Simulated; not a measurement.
## Rb: alloy series

The parent structure is Rb in the bcc (W type) structure (space group Im-3m, No. 229; a = 5.748 Å).

The other end (x = 1) is H in the bcc (W type) structure (space group Im-3m, No. 229): 2.93 Å³/atom, gap zero. This is a hypothetical atomic metal, far above molecular H₂ in energy.

H replaces a fraction x of Rb; each row is one arrangement (x, atoms in the cell, starting space group or random), fully relaxed.

Calculations: r2SCAN (PAW, no spin-orbit coupling).

Candidates:
(a) x(H) = 0.75, 4 atoms, P4/mmm
(b) x(H) = 0.333, 3 atoms, I4/mmm
(c) x(H) = 0.5, 4 atoms, P4/nmm
(d) x(H) = 0.25, 4 atoms, P4/mmm
(e) x(H) = 0.75, 4 atoms, P2/m

Notes on the quantities. mixing energy: energy per atom less the x-weighted mean of bcc Rb and bcc H (to 0.01 eV only: unlike meshes or grids). It is not a formation energy from Rb and H₂ gas.

Task: Order them by mixing energy, highest first.

Result: (a) x(H) = 0.75, 4 atoms, P4/mmm (+0.13 eV/atom), (d) x(H) = 0.25, 4 atoms, P4/mmm (-0.32 eV/atom), (b) x(H) = 0.333, 3 atoms, I4/mmm (-0.50 eV/atom), (c) x(H) = 0.5, 4 atoms, P4/nmm (-0.95 eV/atom), (e) x(H) = 0.75, 4 atoms, P2/m (-1.10 eV/atom)

These are small ordered cells, not random alloys; other orderings at the same x differ. Relaxations keep the symmetry of their start, so a distortion to a lower symmetry is not found, but the structure can still change: (c) ended as rock-salt RbH (Fm-3m), and in (e) two of the three H atoms paired into an H₂ molecule (H–H 0.75 Å). No spin polarisation was allowed, although an electron count is odd.
